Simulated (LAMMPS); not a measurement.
MD of Al (fcc) with 25 % of Al sites Co at zero pressure over temperature, 4000 atoms; each row names its start.

Computed with classical MD, pair style eam/alloy, file CoAl.eam.alloy, run in LAMMPS.

```
T (K), start                                state                    volume                  enthalpy  first peak of g(r), Al-Co  coordination number of Al by Co                        D(Al)                        D(Co)          viscosity
------------  -----------------------------------  ------------------------  ------------------------  -------------------------  -------------------------------  ---------------------------  ---------------------------  -----------------
300, crystal  crystal; no diffusion seen in 30 ps  14.5357 ± 0.0008 Å³/atom  -3.7783 ± 0.0001 eV/atom         2.57 Å, height 5.4         2.99 (counted to 3.34 Å)                            -                            -                  -
800, crystal                               liquid    15.866 ± 0.002 Å³/atom  -3.6217 ± 0.0001 eV/atom         2.49 Å, height 4.4         2.90 (counted to 3.46 Å)  (1.14 ± 0.07) × 10^-5 cm²/s    (8.0 ± 0.6) × 10^-6 cm²/s                  -
1080, melt                                 liquid    16.348 ± 0.002 Å³/atom  -3.5190 ± 0.0003 eV/atom         2.48 Å, height 3.8         2.84 (counted to 3.46 Å)  (3.91 ± 0.07) × 10^-5 cm²/s  (3.45 ± 0.06) × 10^-5 cm²/s    2.5 ± 0.1 mPa s
1310, melt                                 liquid    16.722 ± 0.001 Å³/atom  -3.4398 ± 0.0002 eV/atom         2.46 Å, height 3.4         2.83 (counted to 3.50 Å)    (6.9 ± 0.1) × 10^-5 cm²/s    (5.9 ± 0.2) × 10^-5 cm²/s                  -
1600, melt                                 liquid    17.157 ± 0.002 Å³/atom  -3.3473 ± 0.0003 eV/atom         2.45 Å, height 3.1         2.82 (counted to 3.54 Å)  (1.10 ± 0.03) × 10^-4 cm²/s  (1.04 ± 0.04) × 10^-4 cm²/s  1.21 ± 0.08 mPa s
```

Caution (row 300, crystal): the random arrangement on this lattice is imposed, and need not be a phase that exists in equilibrium.

Caution (rows 800, crystal; 1080, melt; 1310, melt; 1600, melt): a run this short can hold a crystal over, or a liquid under, the potential's own melting point, which these runs don't give.

States go by the mean squared displacement: a species diffuses where it passes 1.5 Å², still rises and gives D over 1e-6 cm²/s; a crystal has left its structure where atoms lie 0.35 Å off their sites on average or a cubic box changes its shape by 3 %, or the axial ratios of another lie 8 % off the starting cell's, which the potential's own relaxation can also do.

Errors of D are the spread over four groups of atoms in one short run; a floor of about 5 %, a picked value, is safer.

The ± values are statistical; the model's systematic error is not in them.
